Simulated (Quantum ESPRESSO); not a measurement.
Worked example: zone-centre phonon calculation of Lu (P-1, 2 atoms in the cell) in Quantum ESPRESSO.

Method of the run: PBE, PSlibrary PAW (PBE) pseudopotentials (plane waves; Quantum ESPRESSO 7.5).

```
Lu
1.0
    3.51805     0.00000     0.00000
   -1.75903     3.04672     0.00000
    0.00000     0.00000     5.44608
Lu
2
Direct
  0.33208   0.66023   0.24860
  0.66792   0.33977   0.75140
```

Reference input (self-consistent single point, DFT, PBE, plane waves, PSlibrary PAW (PBE) pseudopotentials): ecutwfc = 50 Ry; ecutrho = 400 Ry; occupations = smearing; smearing = gauss; degauss = 0.0073499 Ry; potentials = {Lu: Lu.pbe-spdn-kjpaw_psl.1.0.0.UPF}; K_POINTS = automatic 9 9 5 0 0 0; conv_thr = 1e-10 Ry; mixing_beta = 0.7. This run's input differs from it in these lines:

```diff
@@ -19,3 +19,3 @@
 &electrons
- conv_thr = 1.0d-10,
+ conv_thr = 7.3e-06,
  mixing_beta = 0.7,
```

Step 2 (ph.x):

```fortran
phonons at the zone centre
&inputph
 prefix = 'lu',
 outdir = './work',
 tr2_ph = 1.0d-14,
 fildyn = 'dyn.G',
/
0.0 0.0 0.0
```

Step 3 (dynmat.x):

```fortran
&input
 fildyn = 'dyn.G',
 asr = 'crystal',
/
```

Log, with long lists cut:

Output of step 1:

```
     Self-consistent Calculation

     iteration #  1     ecut=    50.00 Ry     beta= 0.70

     Threshold (ethr) on eigenvalues was too large:
     Diagonalizing with lowered threshold

     total energy              =   -1334.86308208 Ry
     estimated scf accuracy    <       0.02430840 Ry

     iteration #  2     ecut=    50.00 Ry     beta= 0.70

     total energy              =   -1334.86602793 Ry
     estimated scf accuracy    <       0.00145008 Ry

     iteration #  3     ecut=    50.00 Ry     beta= 0.70

     total energy              =   -1334.86592282 Ry
     estimated scf accuracy    <       0.00288878 Ry

     iteration #  4     ecut=    50.00 Ry     beta= 0.70

     total energy              =   -1334.86646650 Ry
     estimated scf accuracy    <       0.00007301 Ry

     iteration #  5     ecut=    50.00 Ry     beta= 0.70
     End of self-consistent calculation

     Number of k-points >= 100: set verbosity='high' to print the bands.

     the Fermi energy is    10.2081 ev

!    total energy              =   -1334.86647570 Ry
     estimated scf accuracy    <       0.00000219 Ry
     smearing contrib. (-TS)   =      -0.00141991 Ry
     internal energy E=F+TS    =   -1334.86505579 Ry

     convergence has been achieved in   5 iterations

     Forces acting on atoms (cartesian axes, Ry/au):

     atom    1 type  1   force =    -0.00081118    0.00206808    0.00524886
     atom    2 type  1   force =     0.00081118   -0.00206808   -0.00524886

     Total force =     0.008060     Total SCF correction =     0.008977
     SCF correction compared to forces is large: reduce conv_thr to get better values

          total   stress  (Ry/bohr**3)                   (kbar)     P=        1.38
   0.00000689  -0.00000348  -0.00000027            1.01       -0.51       -0.04
  -0.00000348  -0.00001212   0.00000069           -0.51       -1.78        0.10
  -0.00000027   0.00000069   0.00003344           -0.04        0.10        4.92

   JOB DONE.
```

Output of step 2:

```
     Reading xml data from directory:

     ./work/lu.save/
     file Lu.pbe-spdn-kjpaw_psl.1.0.0.UPF: wavefunction(s)  5S 5P 5D renormalized

     G-vector sticks info
     --------------------
     sticks:   dense  smooth     PW     G-vecs:    dense   smooth      PW
     Sum        1213     595    187                53021    18725    3103

     Reading collected, re-writing distributed wavefunctions in ./work/

     Number and degeneracy of irreps per q-point
       N         xq(1)         xq(2)         xq(3)   N irreps
       1   0.000000000   0.000000000   0.000000000       6
     No degeneracy

     Calculation of q =    0.0000000   0.0000000   0.0000000

     phonons at the zone centre

     bravais-lattice index     =            0
   [... lines left out ...]

     Mode symmetry, C_i (-1)    point group:

     Atomic displacements:
     There are    6 irreducible representations

     Representation     1      1 modes -  To be done

     Representation     2      1 modes -  To be done

     Representation     3      1 modes -  To be done

     Representation     4      1 modes -  To be done

     Representation     5      1 modes -  To be done

     Representation     6      1 modes -  To be done

     Alpha used in Ewald sum =   2.8000
     Representation #   1 mode #   1

     Self-consistent Calculation

      iter #   1   av.it.:   8.5
      thresh= 1.000E-02 alpha_mix =  0.700 |ddv_scf|^2 =  5.534E-05

      iter #   2   av.it.:  12.7
      thresh= 7.439E-04 alpha_mix =  0.700 |ddv_scf|^2 =  2.384E-04

   [... 4 blocks of this kind left out ...]

      iter #   7   av.it.:  12.6
      thresh= 7.249E-08 alpha_mix =  0.700 |ddv_scf|^2 =  2.022E-15
     End of self-consistent calculation

     Convergence has been achieved

     Representation #   2 mode #   2

     Self-consistent Calculation

      iter #   1   av.it.:   7.7
      thresh= 1.000E-02 alpha_mix =  0.700 |ddv_scf|^2 =  9.397E-06

      iter #   2   av.it.:  13.0
      thresh= 3.065E-04 alpha_mix =  0.700 |ddv_scf|^2 =  3.425E-05

   [... 4 blocks of this kind left out ...]

      iter #   7   av.it.:  12.9
      thresh= 3.514E-08 alpha_mix =  0.700 |ddv_scf|^2 =  1.859E-15

     End of self-consistent calculation

     Convergence has been achieved

   [... 3 blocks of this kind left out ...]

     Representation #   6 mode #   6

     Self-consistent Calculation

      iter #   1   av.it.:   7.0
      thresh= 1.000E-02 alpha_mix =  0.700 |ddv_scf|^2 =  1.298E-06

      iter #   2   av.it.:  12.8
   [... lines left out ...]
 **************************************************************************

     Mode symmetry, C_i (-1)    point group:

     freq (   1-   1) =        -14.0  [cm-1]   --> A_u             I
     freq (   2-   2) =        -13.5  [cm-1]   --> A_u             I
     freq (   3-   3) =        -13.4  [cm-1]   --> A_u             I
     freq (   4-   4) =         62.3  [cm-1]   --> A_g             R
     freq (   5-   5) =         67.5  [cm-1]   --> A_g             R
     freq (   6-   6) =        121.1  [cm-1]   --> A_g             R
   JOB DONE.
```

Output of step 3:

```
     diagonalizing the dynamical matrix ...

 q =      0.00000000     0.00000000     0.00000000
 **************************************************************************
     freq (    1) =      -0.000000 [THz] =      -0.000001 [cm-1]
 ( -0.020202   0.000000     0.706374   0.000000     0.025062  -0.000000   )
 ( -0.020202   0.000000     0.706374   0.000000     0.025062  -0.000000   )
     freq (    2) =      -0.000000 [THz] =      -0.000000 [cm-1]
 (  0.706818   0.000000     0.020181   0.000000     0.000946   0.000000   )
 (  0.706818   0.000000     0.020181   0.000000     0.000946   0.000000   )
     freq (    3) =       0.000000 [THz] =       0.000001 [cm-1]
 (  0.000230   0.000000     0.025079   0.000000    -0.706662   0.000000   )
 (  0.000230   0.000000     0.025079   0.000000    -0.706662   0.000000   )
     freq (    4) =       1.866692 [THz] =      62.266156 [cm-1]
 (  0.151691   0.000000     0.690644   0.000000    -0.000547   0.000000   )
 ( -0.151691   0.000000    -0.690644   0.000000     0.000547   0.000000   )
     freq (    5) =       2.024322 [THz] =      67.524108 [cm-1]
 (  0.690644   0.000000    -0.151690   0.000000     0.000807  -0.000000   )
 ( -0.690644   0.000000
     Polarizability (A^3 units)
     multiply by 1.000000 for Clausius-Mossotti correction
         0.000000    0.000000    0.000000
         0.000000    0.000000    0.000000
         0.000000    0.000000    0.000000

     IR activities are in (D/A)^2/amu units

# mode   [cm-1]    [THz]      IR
    1     -0.00   -0.0000    0.0000
    2     -0.00   -0.0000    0.0000
    3      0.00    0.0000    0.0000
    4     62.27    1.8667    0.0000
    5     67.52    2.0243    0.0000
    6    121.14    3.6318    0.0000

   JOB DONE.
```

The run converged in 5 iterations.  The full log also holds: “SCF correction compared to forces is large: reduce conv_thr to get better values”.

Summary of the result:
| Item | Result |
|---|---|
| Free energy E − TS | -18161.7836 eV |
| Fermi level (on the code's own zero) | 10.21 eV |
| Largest force (vector length) | 0.147 eV/Å (not converged: 0.093 eV/Å with conv_thr = 1e-10 Ry) |
| Zone-centre frequencies (cm⁻¹; negative means imaginary) | 0, 0, 0, 62, 68, 121 |

The starting cell comes from a database of computed structures (which also holds hypothetical and non-ambient phases and stackings), without a prior relaxation at this level. Its atoms were displaced at random from the sites of space group no. 194, so the frequencies are those of a distorted structure with forces left on its atoms, not of the equilibrium crystal.
